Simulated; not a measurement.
GaP in the zinc blende type, held in plane at the (001) lattices named and relaxed along the normal. Left out are strains over 5 % and unequal in-plane strains.

Values marked by level come from PBE (plane waves to 420 eV, PAW); r2SCAN (plane waves to 500 eV, PAW); PBE with spin-orbit coupling (plane waves to 420 eV, PAW); HSE06 (plane waves to 420 eV, PAW); HSE06 with spin-orbit coupling (plane waves to 420 eV, PAW). Geometries and values that name no level are of the first. Values not marked SOC have no spin–orbit coupling; PBE gaps are too small against experiment. HSE06 ran on meshes of its own (5×5×4, 5×5×3, 4×4×3); its edges and gaps are taken over the mesh and over extra points off it, mostly where PBE has its edges.

| in-plane lattice of | in-plane strain (%) | strain along the normal (%) |
|---|---|---|
| Si -3 % | -3.610 | 2.97 |
| GaP -3 % | -2.990 | 2.46 |
| Si -2 % | -2.610 | 2.15 |
| GaP -2 % | -1.990 | 1.64 |
| Si -1 % | -1.620 | 1.32 |
| GaP -1 % | -0.9900 | 0.79 |
| Si | -0.6300 | 0.53 |
| AlP | 0.04000 | -0.04 |
| GaP +1 % | 1.010 | withheld |
| AlP +1 % | 1.040 | -0.89 |
| GaAs -3 % | 1.250 | -1.05 |
| Si +2 % | 1.360 | -1.16 |
| GaP +2 % | 2.010 | -1.72 |
| GaAs -2 % | 2.300 | -1.96 |
| Si +3 % | 2.350 | -2.01 |
| GaAs -1 % | 3.340 | -2.86 |
| AlAs | 4.050 | -3.48 |
| GaAs | 4.380 | -3.78 |

Problem. Fit y = a + b x to the rows shown by least squares, with x the second column and y the third, and predict the withheld row.

Solution. The fit gives a = -0.036 and b = -0.842, with a root-mean-square miss of 0.026 on the rows shown. At x = 1.010 it predicts -0.89; the run gives -0.84, a miss of -0.05.
